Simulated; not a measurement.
The starting structures come from a database of crystals and need not be the phases stable at ambient conditions.

 Where the default PAW files enter, the runs use the earlier of the program's two default sets.

Input:

```yaml
crystal:
  lattice:
    - [4.19538, 0.00000, 0.00000]
    - [0.00000, 10.28309, 0.00000]
    - [2.09769, 3.42770, 1.21110]
  atoms:
    - { symbol: Pb, position: [0.00000, 0.97799, 0.00000] }
    - { symbol: S, position: [0.00000, 0.47762, 0.00000] }
```

Space group of this cell: R3m, rock salt. The cell was relaxed by PBE-D3(BJ); by r2SCAN its mean pressure is 1.2 GPa.

Transport runs along the normal of the first two printed cell vectors, the (100) plane of the conventional hexagonal cell of R3m, which is not the (100) plane of the rock-salt cube.

The gap is the functional's own, uncorrected, and κ follows it; spin-orbit coupling is left out. Mid-gap values are interpolated between the computed energies.

Give the band gap and the smallest decay constant κ at mid-gap that r2SCAN yields.

Gap 0.62 eV on a 24×24×24 mesh; κ = 0.083 1/Å, at (0.000, 0.500) of the in-plane reciprocal vectors, with (0.500, 0.500) almost equal. At the zone centre, at the nearest computed energy, the slowest state has κ = 0.13 1/Å.
